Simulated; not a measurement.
The parent structure is Te (space group P3_121, No. 152; a = 4.624 Å, c = 5.904 Å; made of chains). Axes: x lies along a and z along c of the hexagonal cell.

All numbers come from an electronic-structure code, r2SCAN, PAW, cutoff 500 eV, spin-orbit coupling left out, earlier PAW set.

Strains are applied to the cell and any free atomic positions relax; under biaxial strain the out-of-plane vector relaxes too.

One change was made to it. Results:

```csv
quantity,base,after
volume per atom,36.44 Å³,36.53 Å³
band gap,0.54 eV,0.55 eV
```

Question: Name the change that was made.
A. biaxial strain +0.17 %, plane normal [001], relaxed out of plane
B. isotropic strain +2.82 %
C. uniaxial strain ε_xx = +4.48 %
D. biaxial strain −2.35 %, plane normal [001], relaxed out of plane
E. uniaxial strain ε_xx = −0.35 %

Answer: A, biaxial strain +0.17 %, plane normal [001], relaxed out of plane. For comparison, the volume per atom in the other runs: isotropic strain +2.82 % gives 39.61 Å³; uniaxial strain ε_xx = −0.35 % gives 36.31 Å³; biaxial strain −2.35 %, plane normal [001], relaxed out of plane gives 35.22 Å³; uniaxial strain ε_xx = +4.48 % gives 38.07 Å³.

Spin-orbit coupling, missing from the scalar runs, can matter with Te. Stability against distortions was not tested. No dispersion term is included, though the crystal is made of layers, chains or molecules, so its spacings can come out too wide.
